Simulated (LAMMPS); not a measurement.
Film growth with the substrate temperature varied; first case: 160 C and 160 Si atoms arriving one at a time, 3 ps apart with 0.2 eV each, on 916 Å² of the (001) face of SiC (zinc blende) held at 400 K.

Level of theory: classical MD, pair style tersoff, file SiC_1994.tersoff, run in LAMMPS.

| T (K) | crystalline share | film | roughness | height | below the old surface |
|---|---|---|---|---|---|
| 400 | 0.075 | disordered | 1.7 Å | 5.3 Å | 0 of 317 |
| 700 | 0.16 | disordered | 1.7 Å | 4.6 Å | 3 of 313 |
| 1000 | 0.036 | disordered | 1.4 Å | 4.2 Å | 10 of 314 |
| 1300 | - | - | 0.93 Å | 3.8 Å | 14 of 315 |

Caution: growth rates of MD are many orders above those of real deposition.

Caution: the films are only a few atomic layers thick, so the crystalline share inside them rests on few atoms, and its rise and fall with temperature shows no trend. At 1300 K no share was obtained.

Caution: the face is polar, and the substrate starts with carbon on top; a silicon-terminated face may grow differently.
